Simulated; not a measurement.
H on the 1x1 (111) surface of fcc Rh, one in a 1x1 cell, started at the site 'hollow Rh-Rh-Rh over Rh at depth 4.4 Å'

Calculation: PBE (plane waves to 420 eV, PAW).

Slab: 5 atoms with the H, 6.5 Å thick at the start under the adsorbate (thin: gaps and levels are the slab's own); k 12x12x1, smearing 0.1 eV, dipole-corrected; 2 atoms held, the rest relaxed; start symmetry kept, larger cells not searched; no spin, no spin-orbit, no U, no dispersion correction. At the end it is bonded to 3 Rh. In PBE it is, or lies within 0.03 eV of, the lowest of the starts that converged.

```yaml
adsorption energy against ½ H2(g): -0.52 eV
work_function_of_the_top_face: 5.19 eV
change_of_the_work_function: 0.043 eV
change_of_the_step_from_the_bottom_to_the_top_vacuum_level_against_the_clean_slab: 0.044 eV
energy_released_by_relaxation: 0.061 eV
height of the binding atom over the mean of the host atoms within 0.3 Å of the top one: 1.816 bohr
nearest_host_atoms_of_the_binding_atom: 3 Rh at 1.84 Å
largest_move_of_a_host_atom: 0.07 Å
cost: roughly 30 core-seconds
```

A negative adsorption energy means that the adsorbate is more stable on the surface than in its reference.
